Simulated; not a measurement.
Structure of amorphous In₉Ga₉Zn₉O₃₉W (periodic cell): The frame is taken from the quench, at a set temperature of 300 K (mean kinetic temperature of the stretch 309 K), run with the CHGNet potential and a short-range wall. O atoms were pushed apart under 1.9 Å during the dynamics, to hinder bonds among them. The volume is set by the preparation, not predicted. It is a model cell: composition and starting density were chosen by hand, and all elements were melted together. The stretch lasted under a few ps.

```xyz
67
Lattice="9.4755 0.0000 0.0000 0.0000 9.4755 0.0000 0.0000 0.0000 9.4755" Properties=species:S:1:pos:R:3 pbc="T T T"
In     8.9768     3.5373     3.7205
In     1.7588     3.6207     6.0132
In     8.5229     0.6562     5.8981
In     4.3692     1.0016     1.5367
In     2.2499     5.5833     3.3958
In     7.3960     6.5644     3.9240
In     0.0163     1.2328     9.3788
In     5.5486     7.0538     0.3416
In     4.0425     2.6557     8.0108
Ga     7.1379     0.6636     2.6008
Ga     1.4191     9.1297     2.7855
Ga     1.8811     2.8656     1.9381
Ga     7.5674     3.7718     6.7244
Ga     8.7714     7.9996     1.3468
Ga     0.6791     7.5376     5.2914
Ga     8.1441     7.5518     7.7321
Ga     2.4493     0.2741     6.5180
Ga     3.0078     6.5769     6.8334
Zn     0.5244     5.3021     8.1909
Zn     5.2380     1.9052     5.2692
Zn     6.7150     0.9647     8.3290
Zn     4.4923     8.0237     3.3941
Zn     5.5020     8.3344     6.3398
Zn     3.3070     5.0608     0.3234
Zn     2.8239     8.4897     9.4436
Zn     7.6214     4.3543     0.0352
Zn     5.1476     4.8367     5.0738
O      5.5154     6.9014     4.8572
O      5.4867     4.8205     0.3690
O      8.3089     7.7179     5.8610
O      3.5608     8.3665     6.5314
O      9.1007     8.6176     3.1911
O      8.7773     6.8240     9.3787
O      9.2250     2.8532     6.0329
O      4.9083     1.0092     8.9421
O      5.5815     3.5913     6.7254
O      3.2292     5.3061     5.5247
O      2.4109     7.7314     3.6246
O      6.1915     2.2063     1.5947
O      3.5993     6.6730     8.6787
O      0.9937     8.8108     1.0013
O      8.0258     1.6443     3.8792
O      8.0393     5.1706     7.8185
O      1.1932     6.8340     7.0012
O      0.1647     5.9467     4.2761
O      0.1991     2.5433     1.4392
O      8.7211     9.3942     7.8679
O      7.8868     2.5461     8.4778
O      3.6673     3.2131     1.0071
O      5.3512     0.3844     3.5406
O      6.4013     0.6598     6.3431
O      5.0770     3.2678     3.7734
O      7.3825     4.5263     2.0986
O      4.2008     8.3104     1.3186
O      1.6580     4.8531     1.5775
O      7.7431     0.2070     0.9860
O      1.6735     3.4677     3.8279
O      2.1307     0.6986     8.3351
O      2.5419     1.1167     2.5259
O      6.2875     7.4765     7.9277
O      1.0406     9.3977     5.3670
O      4.4495     5.4588     2.6989
O      2.0955     4.0831     8.0352
O      7.3513     4.5118     4.9280
O      6.9025     7.2813     1.9933
O      3.2465     2.0280     6.0993
W      5.5817     3.9584     2.1196
```

The numbers are results of PBE, scalar-relativistic without spin-orbit coupling (plane waves to 420 eV, PAW), not measurements. Sampling: the zone centre alone; Fermi-Dirac width 0.02 eV; no spin polarisation.

Task: What static pressure (without the ions' kinetic part) does the frame have on this sampling and cutoff?

Result: -1.34 GPa

Task: Predict the force on each atom.

Result: 
```json
[
 {"atom": "In1", "Fx": "-1.28", "Fy": "-0.08", "Fz": "0.37"},
 {"atom": "In2", "Fx": "0.23", "Fy": "-0.57", "Fz": "-0.78"},
 {"atom": "In3", "Fx": "-0.06", "Fy": "0.39", "Fz": "-1.46"},
 {"atom": "In4", "Fx": "0.58", "Fy": "0.01", "Fz": "0.04"},
 {"atom": "In5", "Fx": "0.00", "Fy": "0.77", "Fz": "0.06"},
 {"atom": "In6", "Fx": "1.26", "Fy": "-0.08", "Fz": "1.04"},
 {"atom": "In7", "Fx": "0.20", "Fy": "-0.97", "Fz": "-0.73"},
 {"atom": "In8", "Fx": "0.78", "Fy": "-0.30", "Fz": "-0.28"},
 {"atom": "In9", "Fx": "-0.19", "Fy": "-0.07", "Fz": "0.82"},
 {"atom": "Ga10", "Fx": "-0.34", "Fy": "0.79", "Fz": "1.60"},
 {"atom": "Ga11", "Fx": "-0.11", "Fy": "-0.33", "Fz": "0.74"},
 {"atom": "Ga12", "Fx": "1.42", "Fy": "1.11", "Fz": "0.32"},
 {"atom": "Ga13", "Fx": "0.02", "Fy": "-0.43", "Fz": "-0.29"},
 {"atom": "Ga14", "Fx": "-1.37", "Fy": "0.07", "Fz": "0.09"},
 {"atom": "Ga15", "Fx": "-1.39", "Fy": "-0.88", "Fz": "-0.79"},
 {"atom": "Ga16", "Fx": "0.00", "Fy": "-0.58", "Fz": "0.67"},
 {"atom": "Ga17", "Fx": "-0.78", "Fy": "1.62", "Fz": "0.93"},
 {"atom": "Ga18", "Fx": "0.70", "Fy": "0.71", "Fz": "1.31"},
 {"atom": "Zn19", "Fx": "-0.35", "Fy": "0.66", "Fz": "0.54"},
 {"atom": "Zn20", "Fx": "0.28", "Fy": "-0.44", "Fz": "-0.56"},
 {"atom": "Zn21", "Fx": "0.33", "Fy": "-0.15", "Fz": "0.53"},
 {"atom": "Zn22", "Fx": "-0.08", "Fy": "-0.41", "Fz": "0.42"},
 {"atom": "Zn23", "Fx": "0.52", "Fy": "-0.19", "Fz": "-0.21"},
 {"atom": "Zn24", "Fx": "-1.37", "Fy": "0.21", "Fz": "0.05"},
 {"atom": "Zn25", "Fx": "-1.50", "Fy": "0.31", "Fz": "-0.86"},
 {"atom": "Zn26", "Fx": "-0.10", "Fy": "-0.45", "Fz": "0.33"},
 {"atom": "Zn27", "Fx": "0.37", "Fy": "0.49", "Fz": "0.49"},
 {"atom": "O28", "Fx": "-0.11", "Fy": "0.54", "Fz": "-0.39"},
 {"atom": "O29", "Fx": "0.44", "Fy": "0.47", "Fz": "-0.57"},
 {"atom": "O30", "Fx": "-0.25", "Fy": "0.28", "Fz": "-0.70"},
 {"atom": "O31", "Fx": "0.91", "Fy": "-0.99", "Fz": "-0.46"},
 {"atom": "O32", "Fx": "-0.28", "Fy": "-0.61", "Fz": "-0.12"},
 {"atom": "O33", "Fx": "0.48", "Fy": "-0.02", "Fz": "-0.01"},
 {"atom": "O34", "Fx": "0.14", "Fy": "0.02", "Fz": "-0.18"},
 {"atom": "O35", "Fx": "-0.43", "Fy": "0.09", "Fz": "-0.15"},
 {"atom": "O36", "Fx": "-0.11", "Fy": "-0.53", "Fz": "-0.06"},
 {"atom": "O37", "Fx": "-0.57", "Fy": "-0.57", "Fz": "-0.30"},
 {"atom": "O38", "Fx": "0.42", "Fy": "-0.16", "Fz": "0.31"},
 {"atom": "O39", "Fx": "-0.98", "Fy": "1.15", "Fz": "0.68"},
 {"atom": "O40", "Fx": "-0.59", "Fy": "-0.26", "Fz": "0.09"},
 {"atom": "O41", "Fx": "0.99", "Fy": "0.01", "Fz": "-1.07"},
 {"atom": "O42", "Fx": "0.11", "Fy": "-0.12", "Fz": "0.74"},
 {"atom": "O43", "Fx": "0.85", "Fy": "0.01", "Fz": "-0.44"},
 {"atom": "O44", "Fx": "-0.08", "Fy": "-0.25", "Fz": "-0.25"},
 {"atom": "O45", "Fx": "0.61", "Fy": "-0.09", "Fz": "-0.35"},
 {"atom": "O46", "Fx": "-0.69", "Fy": "0.07", "Fz": "0.18"},
 {"atom": "O47", "Fx": "-0.40", "Fy": "0.40", "Fz": "0.35"},
 {"atom": "O48", "Fx": "-0.18", "Fy": "0.77", "Fz": "-0.12"},
 {"atom": "O49", "Fx": "0.34", "Fy": "-1.18", "Fz": "0.53"},
 {"atom": "O50", "Fx": "0.64", "Fy": "-0.28", "Fz": "-0.98"},
 {"atom": "O51", "Fx": "-0.45", "Fy": "0.18", "Fz": "-0.44"},
 {"atom": "O52", "Fx": "0.04", "Fy": "-0.19", "Fz": "0.26"},
 {"atom": "O53", "Fx": "-0.47", "Fy": "-0.49", "Fz": "0.65"},
 {"atom": "O54", "Fx": "0.04", "Fy": "0.38", "Fz": "0.53"},
 {"atom": "O55", "Fx": "0.69", "Fy": "0.26", "Fz": "-1.06"},
 {"atom": "O56", "Fx": "0.52", "Fy": "-0.88", "Fz": "-1.29"},
 {"atom": "O57", "Fx": "-0.60", "Fy": "0.14", "Fz": "0.63"},
 {"atom": "O58", "Fx": "-0.13", "Fy": "-0.03", "Fz": "0.28"},
 {"atom": "O59", "Fx": "-0.24", "Fy": "0.47", "Fz": "0.01"},
 {"atom": "O60", "Fx": "0.10", "Fy": "0.48", "Fz": "0.36"},
 {"atom": "O61", "Fx": "0.20", "Fy": "0.43", "Fz": "0.01"},
 {"atom": "O62", "Fx": "0.33", "Fy": "-0.69", "Fz": "-0.47"},
 {"atom": "O63", "Fx": "0.27", "Fy": "0.06", "Fz": "0.07"},
 {"atom": "O64", "Fx": "-0.11", "Fy": "0.44", "Fz": "-0.41"},
 {"atom": "O65", "Fx": "0.63", "Fy": "0.35", "Fz": "0.40"},
 {"atom": "O66", "Fx": "0.17", "Fy": "-0.67", "Fz": "-0.05"},
 {"atom": "W67", "Fx": "-0.03", "Fy": "-0.22", "Fz": "-0.61"}
]
```
(forces in eV/Å)
